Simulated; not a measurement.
Unnamed-code run on NiO (R3m, 4 atoms in the cell): self-consistent single point.

Level of theory: PBEsol, PAW files made with PBE (plane waves; the unnamed code).

```
NiO
1.0
    4.15910     2.07955     2.07955
    2.07955     4.15910     2.07955
    2.07955     2.07955     4.15910
Ni O
2 2
Cartesian
  0.02886   0.02886   0.02886
  4.15910   4.15910   4.15910
  2.07955   2.07955   2.07955
  6.23865   6.23865   6.23865
```
Moments meant for the start (each program seeds them in its own way; μB, in the order of the atoms Ni Ni O O): 2.0 -2.0 0.0 0.0.

Reference input (self-consistent single point, DFT, PBEsol, plane waves, PAW files made with PBE): basis.ecutwfc = 420 eV; kpoints.mp_grid.grid = 8 8 8; hamiltonian.xc = pbesol; hamiltonian.pseudopotentials = {kind: paw} (the program's default PAW files); magnetization.spin_polarized = true; scf.occupations.method = fermi_dirac; scf.occupations.width = 0.01 eV. This run's input differs from it in these lines:

Unnamed-code input:
```diff
@@ -12,3 +12,3 @@
 basis:
-  ecutwfc: 420.0
+  ecutwfc: 840.0
 kpoints:
```

Output (repeated stretches shortened):

```
SCF iter   1: F=—  HF=-12727.641171 eV  |F-HF|=—  |Δ(HF+E_count)|=         —  Δρ=1.64e-1 (↑1.64e-1 ↓1.64e-1)  dr2=1.61e1  dr2_m=3.75e0  M=0.004 μB ∫|m|=1.971 μB  β_m=0.30  ethr=3.10e-3  ⟨swp⟩=4.1  Hψ=17812  notcnv=0
Mixer restart at iter 1: flushing history
all-band conjugate gradients solve this SCF's bands
preconditioner: auto → Kerker (q_TF=auto, 2.863 Å⁻¹)
spin=Collinear: Kerker preconditioning applied to the charge; magnetization (m = ρ↑ − ρ↓) channel mixes plain (no charge-response kernel on spin).
   [... lines left out ...]
SCF iter  13: F=—  HF=-12729.077192 eV  |F-HF|=—  |Δ(HF+E_count)|=   3.03e-7  Δρ=1.24e-5 (↑1.24e-5 ↓8.21e-6)  dr2=1.37e-7  dr2_m=1.11e-8  M=0.000 μB ∫|m|=2.903 μB  β_m=0.62  ethr=7.87e-11  ⟨swp⟩=2.0  Hψ=7253  notcnv=0  defer=444
SCF iter  14: F=-12729.077192 eV  HF=-12729.077192 eV  |F-HF|=1.05e-9  |Δ(HF+E_count)|=   1.14e-9  Δρ=2.19e-6 (↑1.54e-6 ↓2.19e-6)  dr2=1.77e-9  dr2_m=5.90e-10  M=0.000 μB ∫|m|=2.903 μB  ethr=7.87e-11  ⟨swp⟩=8.2  Hψ=20420  notcnv=0
SCF 1 converged in 14 iterations: F = -12729.077192 eV  dr2 = 1.77e-9
Magnetization: 0.0000 μB (24.0000 up, 24.0000 down)
Absolute magnetization: 2.8992 μB (∫|ρ↑−ρ↓|, with the PAW one-centre terms)
Spin contamination: 1.4268 ħ² per cell (⟨S²⟩ above its minimum at these occupations)
Per-site moments (μB) at R_I (Å): [(1.3047004151549144, 0.8460754827102256), (-1.3074672913441314, 0.8578143749999997), (-0.013979567171799994, 0.8578143749999999), (0.013488012942809272, 0.8460754827102256)]
Free energy (F): -12729.077192 eV
Internal energy: -12729.077192 eV  (E = F + TS)
E sigma→0 (E₀):  -12729.077192 eV
Fermi energy:    14.293471 eV
--- Forces (eV/Å), atoms counted from 1 ---
  atom   1  Ni    -0.28239630    -0.28239630    -0.28239630
  atom   2  Ni     0.17029296     0.17029296     0.17029296
  atom   3  O      0.04598917     0.04598917     0.04598917
  atom   4  O      0.06611529     0.06611529     0.06611529
--- Stress (GPa, compression-positive) ---
       -5.666155      -0.362030      -0.362030
       -0.362030      -5.666155      -0.362030
       -0.362030      -0.362030      -5.666155
  P = ⅓ Tr σ = -5.6662 GPa (-56.662 kbar)
  The stress holds the Pulay correction. Without it, at fixed plane waves, as pw.x and ABINIT print it: P = -5.6824 GPa
```

The run converged in 14 iterations. Against the reference run the free energy falls by 5.0 meV/atom, the pressure moves little (-5.65 to -5.67 GPa), the largest force hardly changes (0.488 to 0.489 eV/Å) and the gap on the mesh moves little (0.748 to 0.749 eV).

The starting cell has typed, rounded lattice constants, without a prior relaxation at this level. Its lattice was rescaled by up to half a per cent. One atom was moved a little off its site on purpose. The magnetic order is the one reached from the typed start; others were not searched systematically. The unnamed code's pressure includes its estimate of the finite-basis (Pulay) stress.

Cost on one core of a shared machine: roughly 50 s.
